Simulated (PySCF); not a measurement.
PySCF 2.14.0, HF/def2-svp: Zr(Br)4 ([Br][Zr]([Br])([Br])[Br]), 5 atoms. The geometry is a generated start, not checked to be a minimum at this level.

| Quantity | Value |
|---|---|
| task | energy |
| method | hf |
| basis | def2-svp |
| mol.max_memory | 7000 MB |
| mf.init_guess | minao (default) |
| mf.DIIS | CDIIS (default) |
| mf.diis_space | 8 (default) |
| mf.conv_tol | 1e-09 (default) |
| effective core potentials | those of the basis set, past Kr |
| basis functions (reference run) | 159 |

```xyz
5

Zr    -0.0019     0.0008    -0.0009
Br     1.9564    -0.5813    -1.4140
Br     0.7450     0.2967     2.3521
Br    -1.0213     2.1127    -0.8207
Br    -1.6782    -1.8289    -0.1164
```

The reference run uses exact four-centre integrals. Single runs; times are not shown.

Settings tried, all else as in the reference:
- COSX exchange (sgx_fit, pjs) with fitted J, mf.with_df.grids_level_i = 1, mf.with_df.grids_level_f = 3
- density fitting, auxbasis = autoaux
- density fitting of J alone, exact K
- density fitting
- COSX exchange (sgx_fit, pjs) with fitted J, mf.with_df.grids_level_i = 1, mf.with_df.grids_level_f = 4
- COSX exchange (sgx_fit, pjs) with fitted J, mf.with_df.grids_level_i = 1, mf.with_df.grids_level_f = 1
- COSX exchange (sgx_fit, pjs) with fitted J, mf.with_df.grids_level_i = 1, mf.with_df.grids_level_f = 2 (default)
- density fitting, auxbasis = def2-universal-jfit

Which settings reproduce the reference to 1.0 meV/atom in energy?

Within it: COSX exchange (sgx_fit, pjs) with fitted J, mf.with_df.grids_level_i = 1, mf.with_df.grids_level_f = 4; density fitting of J alone, exact K; COSX exchange (sgx_fit, pjs) with fitted J, mf.with_df.grids_level_i = 1, mf.with_df.grids_level_f = 2 (default); density fitting, auxbasis = autoaux. At the edge (between 0.75 and 1.33 times the tolerance): density fitting; COSX exchange (sgx_fit, pjs) with fitted J, mf.with_df.grids_level_i = 1, mf.with_df.grids_level_f = 3. Outside: COSX exchange (sgx_fit, pjs) with fitted J, mf.with_df.grids_level_i = 1, mf.with_df.grids_level_f = 1; density fitting, auxbasis = def2-universal-jfit.

```tsv
setting	energy against the reference
COSX exchange (sgx_fit, pjs) with fitted J, mf.with_df.grids_level_i = 1, mf.with_df.grids_level_f = 4	−0.55 meV/atom
density fitting of J alone, exact K	−0.59 meV/atom
COSX exchange (sgx_fit, pjs) with fitted J, mf.with_df.grids_level_i = 1, mf.with_df.grids_level_f = 2 (default)	−0.64 meV/atom
density fitting, auxbasis = autoaux	+0.70 meV/atom
density fitting	+1.1 meV/atom
COSX exchange (sgx_fit, pjs) with fitted J, mf.with_df.grids_level_i = 1, mf.with_df.grids_level_f = 3	−1.1 meV/atom
COSX exchange (sgx_fit, pjs) with fitted J, mf.with_df.grids_level_i = 1, mf.with_df.grids_level_f = 1	−6.0 meV/atom
density fitting, auxbasis = def2-universal-jfit	+470000 meV/atom
```

Total energies are compared; such shifts often cancel in part in energy differences. sgx_fit (COSX, pjs=True) fits J as well, so its difference is the sum of the grid's shift in exchange and the fit's in Coulomb. def2-universal-jfit is made for Coulomb alone and misses functions that exchange needs. No test of the SCF solution's stability was run. Also tried and not ranked: density fitting, auxbasis = def2-universal-jkfit (same energy as a listed run). The tolerance is a choice made for this comparison.
